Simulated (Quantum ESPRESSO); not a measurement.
# A self-consistent single point of CoPd (R-3m, 2 atoms in the cell) with Quantum ESPRESSO

Method of the run: PBEsol, GBRV 1.5 ultrasoft (PBESOL) pseudopotentials (plane waves; Quantum ESPRESSO).

This input was run:

```fortran
&CONTROL
    calculation = 'scf'
    prefix = 'copd'
    outdir = './tmp/'
    pseudo_dir = './'
    tprnfor = .true.
    tstress = .true.
/
&SYSTEM
    ibrav = 5
    A = 4.4779330315
    cosAB = 0.826257203651
    nat = 2
    ntyp = 2
    ecutwfc = 50
    ecutrho = 400
    occupations = 'smearing'
    smearing = 'fd'
    degauss = 0.0036749
    nspin = 2
    starting_magnetization(1) = 0.176
/
&ELECTRONS
    conv_thr = 1.0d-10
    mixing_beta = 0.3
/
ATOMIC_SPECIES
Co    58.9332  co_pbesol_v1.2.uspp.F.UPF
Pd   106.4200  pd_pbesol_v1.4.uspp.F.UPF
ATOMIC_POSITIONS {crystal}
Co    0.0000000000    0.0000000000    0.0000000000
Pd    0.5000000000    0.5000000000    0.5000000000
K_POINTS {automatic}
10 10 10  0 0 0
```

The program printed (abridged):

```
     G-vector sticks info
     --------------------
     sticks:   dense  smooth     PW     G-vecs:    dense   smooth      PW
     Sum        1273     643    227                23103     8201    1725

     bravais-lattice index     =            5
     lattice parameter (alat)  =       8.4621  a.u.
     unit-cell volume          =     171.4609 (a.u.)^3
     number of atoms/cell      =            2
     number of atomic types    =            2
     number of electrons       =        33.00
     number of Kohn-Sham states=           21
     kinetic-energy cutoff     =      50.0000  Ry
     charge density cutoff     =     400.0000  Ry
     scf convergence threshold =      1.0E-10
     mixing beta               =       0.3000
     number of iterations used =            8  plain     mixing
     Exchange-correlation= SLA  PW   PSX  PSC
                           (   1   4  10   8   0   0   0)

     crystal axes: (cart. coord. in units of alat)
               a(1) = (   0.294740  -0.170168   0.940304 )
               a(2) = (   0.000000   0.340336   0.940304 )
               a(3) = (  -0.294740  -0.170168   0.940304 )

     reciprocal axes: (cart. coord. in units 2 pi/alat)
               b(1) = (  1.696413 -0.979425  0.354495 )
               b(2) = (  0.000000  1.958849  0.354495 )
               b(3) = ( -1.696413 -0.979425  0.354495 )

     ./co_pbesol_v1.2.uspp.F.UPF
     Pseudo is Ultrasoft + core correction, Zval = 17.0
     Using radial grid of  863 points,  6 beta functions with:
     Q(r) pseudized with  8 coefficients,  rinner =    1.200   1.200   1.200
                                                       1.200   1.200

     ./pd_pbesol_v1.4.uspp.F.UPF
     Pseudo is Ultrasoft + core correction, Zval = 16.0
     Using radial grid of  887 points,  6 beta functions with:
     Q(r) pseudized with  8 coefficients,  rinner =    1.130   1.130   1.130
                                                       1.130   1.130

     atomic species   valence    mass     pseudopotential
     Co               17.00    58.93320     Co( 1.00)
     Pd               16.00   106.42000     Pd( 1.00)

     Starting magnetic structure
     atomic species   magnetization
     Co              0.176
     Pd              0.000

     12 Sym. Ops., with inversion, found

   Cartesian axes

     site n.     atom                  positions (alat units)
         1        Co     tau(   1) = (   0.0000000   0.0000000   0.0000000  )
         2        Pd     tau(   2) = (   0.0000000  -0.0000000   1.4104559  )

     number of k points=   116  Fermi-Dirac smearing, width (Ry)=  0.0037

     Number of k-points >= 100: set verbosity='high' to print them.

     Dense  grid:    23103 G-vectors     FFT dimensions: (  54,  54,  54)

     Smooth grid:     8201 G-vectors     FFT dimensions: (  40,  40,  40)

     Initial potential from superposition of free atoms

     starting charge      31.5000, renormalised to      33.0000

     negative rho (up, down):  3.785E-02 3.788E-02

     Self-consistent Calculation

     iteration #  1     ecut=    50.00 Ry     beta= 0.30
     Davidson diagonalization with overlap
     ethr =  1.00E-02,  avg # of iterations =  2.7

     negative rho (up, down):  3.761E-02 3.764E-02

     total energy              =    -495.94664602 Ry
     estimated scf accuracy    <       5.91308727 Ry

     total magnetization       =     1.99 Bohr mag/cell
     absolute magnetization    =     2.09 Bohr mag/cell

     iteration #  2     ecut=    50.00 Ry     beta= 0.30
     Davidson diagonalization with overlap
     ethr =  1.00E-02,  avg # of iterations =  2.0

     negative rho (up, down):  3.780E-02 3.775E-02

     total energy              =    -496.85815257 Ry
     estimated scf accuracy    <       0.11558405 Ry

     total magnetization       =     2.11 Bohr mag/cell
     absolute magnetization    =     2.25 Bohr mag/cell

     iteration #  3     ecut=    50.00 Ry     beta= 0.30
     Davidson diagonalization with overlap
     ethr =  3.50E-04,  avg # of iterations =  3.1

     negative rho (up, down):  3.790E-02 3.785E-02

     total energy              =    -496.86131656 Ry
     estimated scf accuracy    <       0.52057416 Ry

     total magnetization       =     2.52 Bohr mag/cell
     absolute magnetization    =     2.67 Bohr mag/cell

   [... 11 blocks of this kind left out ...]

     iteration # 15     ecut=    50.00 Ry     beta= 0.30
     Davidson diagonalization with overlap
     ethr =  2.46E-11,  avg # of iterations =  1.0

     negative rho (up, down):  3.852E-02 3.805E-02

     total energy              =    -496.89819765 Ry
     estimated scf accuracy    <          1.9E-10 Ry

     total magnetization       =     2.25 Bohr mag/cell
     absolute magnetization    =     2.46 Bohr mag/cell

     iteration # 16     ecut=    50.00 Ry     beta= 0.30
     Davidson diagonalization with overlap
     ethr =  5.73E-13,  avg # of iterations =  2.0

     negative rho (up, down):  3.852E-02 3.805E-02

     Magnetic moment per site  (integrated on atomic sphere of radius R)
     atom   1 (R=0.239)  charge= 15.7212  magn=  1.9787
     atom   2 (R=0.239)  charge= 14.1412  magn=  0.3656

     End of self-consistent calculation

     Number of k-points >= 100: set verbosity='high' to print the bands.

     the Fermi energy is    19.0597 ev

!    total energy              =    -496.89819765 Ry
     estimated scf accuracy    <          2.4E-11 Ry
     smearing contrib. (-TS)   =      -0.00146043 Ry
     internal energy E=F+TS    =    -496.89673722 Ry

     The total energy is F=E-TS. E is the sum of the following terms:
     one-electron contribution =    -202.86851535 Ry
     hartree contribution      =     126.26187815 Ry
     xc contribution           =     -63.52194356 Ry
     ewald contribution        =    -356.76815646 Ry

     total magnetization       =     2.25 Bohr mag/cell
     absolute magnetization    =     2.46 Bohr mag/cell

     convergence has been achieved in  16 iterations

     negative rho (up, down):  3.852E-02 3.805E-02

     Forces acting on atoms (cartesian axes, Ry/au):

     atom    1 type  1   force =     0.00000000   -0.00000000    0.00000000
     atom    2 type  2   force =     0.00000000    0.00000000   -0.00000000

     Total force =     0.000000     Total SCF correction =     0.000000

     negative rho (up, down):  3.852E-02 3.805E-02
          total   stress  (Ry/bohr**3)                   (kbar)     P=       18.00
   0.00012412   0.00000000  -0.00000000           18.26        0.00       -0.00
   0.00000000   0.00012412   0.00000000            0.00       18.26        0.00
  -0.00000000   0.00000000   0.00011889           -0.00        0.00       17.49

   JOB DONE.
```

The run converged in 16 iterations.

The starting cell comes from a database of computed structures (which also holds hypothetical and non-ambient phases and stackings), without a prior relaxation at this level. Its lattice was rescaled by a random factor within 2.5 % of one. The magnetic order is the one reached from the typed start; others were not searched systematically.

Cost on one core of a shared machine: roughly 6 min.
